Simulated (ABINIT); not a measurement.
Checking a run of ABINIT on MgAlH₅ (C222_1, 14 atoms in the cell). The aim is a self-consistent single point with DFT, PBEsol, plane waves, norm-conserving pseudopotentials (PseudoDojo nc-sr-04 PBEsol standard).

Cell that was meant: a = 6.8853 Å, b = 6.8853 Å, c = 4.2732 Å, α = 90.00°, β = 90.00°, γ = 141.78°.

Part of the input:

```
         2.9346719311   -7.5075316898    0.2380556808
         1.4005943482    0.0000000000    4.0375793892
         7.1177996928   -0.0000000000    0.0000000000
ecut 12.6 Ry
occopt 3
tsmear 0.00073499
nband 25
```

The program printed (abridged):

```
 Symmetries : space group C2 2 2_1 (# 20); Bravais oC (1-face-center ortho.)

   [... lines left out ...]
         ecut(hartree)=      6.300   => boxcut(ratio)=   2.04117

12 -116133 1 -1 1510                          pspcod,pspxc,lmax,lloc,mmax
     nproj     2     2     0

12 -116133 2 -1 1876                          pspcod,pspxc,lmax,lloc,mmax
     nproj     2     2     2

12 -116133 1 -1 1180                          pspcod,pspxc,lmax,lloc,mmax
     nproj     2     1     0

   8.38662559E+02                                ecore*ucvol(ha*bohr**3)

_setup2: Arith. and geom. avg. npw (full set) are     637.750     637.739
--- !BeginCycle
solver: {iscf: 7, nstep: 60, nline: 4, wfoptalg: 0, }
tolerances: {tolvrs: 1.00E-10, }
...

     iter   Etot(hartree)      deltaE(h)  residm     vres2
 ETOT  1  -104.81920458506    -1.048E+02 3.755E-02 1.951E+03
 ETOT  2  -106.98117505496    -2.162E+00 1.415E-03 2.651E+01
 ETOT  3  -106.98993841116    -8.763E-03 2.154E-04 2.627E+00
 ETOT  4  -106.99074962452    -8.112E-04 1.196E-04 2.495E-01
 ETOT  5  -106.99082688145    -7.726E-05 3.464E-05 5.029E-03
 ETOT  6  -106.99082851419    -1.633E-06 3.268E-05 1.128E-04
 ETOT  7  -106.99082855386    -3.967E-08 1.592E-05 1.267E-06
 ETOT  8  -106.99082855440    -5.383E-10 1.597E-05 1.529E-08
 ETOT  9  -106.99082855440    -6.793E-12 7.408E-06 3.770E-10
 ETOT 10  -106.99082855441    -1.705E-13 7.388E-06 1.257E-11
 At SCF step   10       vres2   =  1.26E-11 < tolvrs=  1.00E-10 =>converged.

 Cartesian components of stress tensor (hartree/bohr^3)
  sigma(1 1)=  1.97494145E-02  sigma(3 2)=  0.00000000E+00
  sigma(2 2)=  1.97401887E-02  sigma(3 1)=  0.00000000E+00
  sigma(3 3)=  1.97449851E-02  sigma(2 1)=  0.00000000E+00

 ----iterations are completed or convergence reached----

 reduced coordinates (array xred) for   14 atoms
       0.679259999935      0.320739999943      0.250000000000
       0.320739999943      0.679259999935      0.750000000000
       0.090919999948      0.909079999930      0.750000000000
       0.909079999930      0.090919999948      0.250000000000
       0.217029999965      0.401209999959      0.029600000001
   [... lines left out ...]
 Fermi (or HOMO) energy (hartree) =   0.12434   Average Vxc (hartree)=  -0.33874
 Fermi (or HOMO) energy (eV) =   3.38348   Average Vxc (eV)=  -9.21746
total_energy        : -1.06990828554405E+02
   [... lines left out ...]
total_energy_eV     : -2.91136850529337E+03
band_energy         : -2.91808427588891E+01
...

-Cartesian components of stress tensor (GPa)         [Pressure= -5.8091E+02 GPa]
- sigma(1 1)=  5.81047736E+02  sigma(3 2)=  0.00000000E+00
- sigma(2 2)=  5.80776306E+02  sigma(3 1)=  0.00000000E+00
- sigma(3 3)=  5.80917419E+02  sigma(2 1)=  0.00000000E+00

 Calculation completed.
```

Task: Is this run sound? If not, what is wrong?

Result: The run is not sound. The fault is a basis or grid far too coarse for these potentials. Far below the cutoff that the potentials were made for, the basis cannot represent the orbitals near the nuclei, and energies, forces and above all the stress go wrong. To fix it, restore the cutoff that the potentials need and check convergence. The run converged in 10 iterations without an error; against the sound input the free energy rises by 42.9 eV/atom, the pressure goes from -0.58 to -580.9 GPa, the largest force goes from 0.052 to 0.792 eV/Å and the gap on the mesh goes from 3.607 to 2.533 eV.

The sound input it was made from differs as follows (other fixes are possible):
```diff
-ecut 12.6 Ry
+ecut 84 Ry
```

With that input, the run converged in 11 iterations: free energy E − TS -3511.36 eV; top of the valence band (on the code's own zero) 1.11 eV; gap on the k-point mesh 3.61 eV; pressure -0.58 GPa; largest force (vector length) 0.052 eV/Å (DFT, PBEsol, plane waves, norm-conserving pseudopotentials (PseudoDojo nc-sr-04 PBEsol standard)).

On the sound input: the starting cell comes from a database of computed structures (which also holds hypothetical and non-ambient phases and stackings), without a prior relaxation at this level. The shifted mesh does not hold Γ, so a gap read on it misses any band edge there.
